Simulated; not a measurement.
Results of LDA (plane waves, PAW) for AlB2-type AlB₂.

Run with plane-wave cutoff 520 eV, 24×24×18 k mesh (along the axes of the cell as run), Fermi–Dirac smearing 0.05 eV, scalar-relativistic PAW data made under PBE.

Equation-of-state points:

```json
[
 {"V (Å³/atom)": "7.920", "E − E_lowest (meV/atom)": "8.46", "P (GPa)": "8.50"},
 {"V (Å³/atom)": "8.085", "E − E_lowest (meV/atom)": "2.05", "P (GPa)": "4.04"},
 {"V (Å³/atom)": "8.250", "E − E_lowest (meV/atom)": "0.00", "P (GPa)": "0.00"},
 {"V (Å³/atom)": "8.415", "E − E_lowest (meV/atom)": "1.91", "P (GPa)": "-3.66"},
 {"V (Å³/atom)": "8.580", "E − E_lowest (meV/atom)": "7.42", "P (GPa)": "-6.98"}
]
```

Q: What bulk modulus B0 and pressure derivative B′ does a third-order Birch–Murnaghan fit give?

A: V0 = 8.250 Å³/atom, B0 = 192 GPa, B′ = 3.9 (fit to the energies at full precision).

Shape and atoms are relaxed at each volume.

Measured, for comparison: bulk modulus 170 ± 1 GPa (300 K, not corrected to a static lattice, Al-deficient sample, Al0.89B2; as tabulated in Loa et al. (2002), arXiv:cond-mat/0206051). Computed (rounded) less measured: bulk modulus +13 %.

Note: the bulk modulus comes from volumes at which shape and atoms were relaxed.

Computed values are for the static lattice.

The program is a quantum-chemistry and plane-wave code.
